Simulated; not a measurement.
A self-consistent single point of Zr₂CuSb₃ (P-4m2, 6 atoms in the cell) with the unnamed code.

Computed with PBEsol with spin-orbit coupling, PAW files made with PBE (plane waves; the unnamed code).

```
Zr2CuSb3
1.0
    3.97808     0.00000     0.00000
    0.00000     3.97808     0.00000
    0.00000     0.00000     8.76379
Zr Cu Sb
2 1 3
Direct
  0.00000   0.50000   0.73761
  0.50000   0.00000   0.26239
  0.00000   0.00000   0.00000
  0.50000   0.50000   0.00000
  0.00000   0.50000   0.37863
  0.50000   0.00000   0.62137
```

Reference input (self-consistent single point, DFT, PBEsol, plane waves, PAW files made with PBE): kpoints.mp_grid.grid = 5 5 3; hamiltonian.xc = pbesol; hamiltonian.pseudopotentials = {kind: paw} (an earlier, softer set of the program's PAW files); scf.occupations.method = gaussian; scf.occupations.width = 0.272 eV. This run's input differs from it in these lines:

Unnamed-code input:
```diff
@@ -20,3 +20,6 @@
     paw: { folder: ./paw }
-    kind: paw
+    kind: paw_fr
+magnetization:
+  noncollinear: true
+  spin_orbit: true
 scf:
```

The program printed (abridged):

```
SCF iter   1: F=—  HF=-34091.239005 eV  |F-HF|=—  |Δ(HF+E_count)|=         —  Δρ=4.67e-1  dr2=3.22e2  dr2_m=0.00e0 (ungated)  ethr=3.10e-3  |M|=0.00e0 ∫|m|=0.00e0 μB  |m|>n=0.0e0 m-floor=0.0e0 τ_xc=0.0e0  β_m=0.30  ⟨swp⟩=6.6  Hψ=5598  notcnv=0
all-band conjugate gradients solve this SCF's bands
preconditioner: auto → Kerker (q_TF=auto, 2.529 Å⁻¹)
spin=Noncollinear: Kerker preconditioning applied to the charge; magnetization (m_x, m_y, m_z) channels mix plain (no charge-response kernel on spin).
   [... lines left out ...]
SCF iter  12: F=—  HF=-34082.649630 eV  |F-HF|=—  |Δ(HF+E_count)|=   5.13e-8  Δρ=1.03e-5  dr2=1.50e-7  dr2_m=0.00e0 (ungated)  ethr=1.14e-10  |M|=0.00e0 ∫|m|=0.00e0 μB  |m|>n=0.0e0 m-floor=0.0e0 τ_xc=0.0e0  β_m=0.95  ⟨swp⟩=11.7  Hψ=5749  notcnv=0
SCF iter  13: F=-34082.649630 eV  HF=-34082.649630 eV  |F-HF|=5.78e-9  |Δ(HF+E_count)|=   2.05e-8  Δρ=1.36e-6  dr2=7.13e-9  dr2_m=0.00e0 (ungated)  ethr=1.14e-10  |M|=0.00e0 ∫|m|=0.00e0 μB  |m|>n=0.0e0 m-floor=0.0e0 τ_xc=0.0e0  ⟨swp⟩=4.0  Hψ=3583  notcnv=0
SCF 1 converged in 13 iterations: F = -34082.649630 eV  dr2 = 7.13e-9
Magnetization: |M| = 0.0000 μB,  M = (+0.0000, +0.0000, +0.0000) μB
Absolute magnetization: 0.0000 μB (∫|m|)
  site 0: m = (+0.0000, +0.0000, +0.0000) μB, |m| = 0.0000 μB  (R = 1.23 Å)
  site 1: m = (+0.0000, +0.0000, +0.0000) μB, |m| = 0.0000 μB  (R = 1.23 Å)
  site 2: m = (+0.0000, +0.0000, +0.0000) μB, |m| = 0.0000 μB  (R = 1.16 Å)
  site 3: m = (+0.0000, +0.0000, +0.0000) μB, |m| = 0.0000 μB  (R = 1.16 Å)
  site 4: m = (+0.0000, +0.0000, +0.0000) μB, |m| = 0.0000 μB  (R = 1.23 Å)
  site 5: m = (+0.0000, +0.0000, +0.0000) μB, |m| = 0.0000 μB  (R = 1.23 Å)
Free energy (F): -34082.649630 eV
Internal energy: -34082.522313 eV  (E = F + TS)
E sigma→0 (E₀):  -34082.585971 eV
Entropy (-TS):   -0.127317 eV (-21.220 meV/atom)
Fermi energy:    12.500419 eV
   [... lines left out ...]
  atom   6  Sb     0.00000000     0.00000000     0.09762872
--- Stress (GPa, compression-positive) ---
       -7.015708       0.000000       0.000000
        0.000000      -7.015708       0.000000
        0.000000       0.000000      -6.209878
  P = ⅓ Tr σ = -6.7471 GPa (-67.471 kbar)
  The stress holds the Pulay correction. Without it, at fixed plane waves, as pw.x and ABINIT print it: P = -6.7793 GPa
```

The run converged in 13 iterations. Against the reference run the pressure hardly changes (-6.76 to -6.75 GPa) and the largest force goes from 0.093 to 0.098 eV/Å.

The starting cell comes from a database of computed structures (which also holds hypothetical and non-ambient phases and stackings), without a prior relaxation at this level. Its lattice was rescaled by a random factor within 2.5 % of one. With a pressure of about -7 GPa the cell is away from its equilibrium volume at this level. The unnamed code's pressure includes its estimate of the finite-basis (Pulay) stress.

Cost on one core of a shared machine: roughly 2 min.
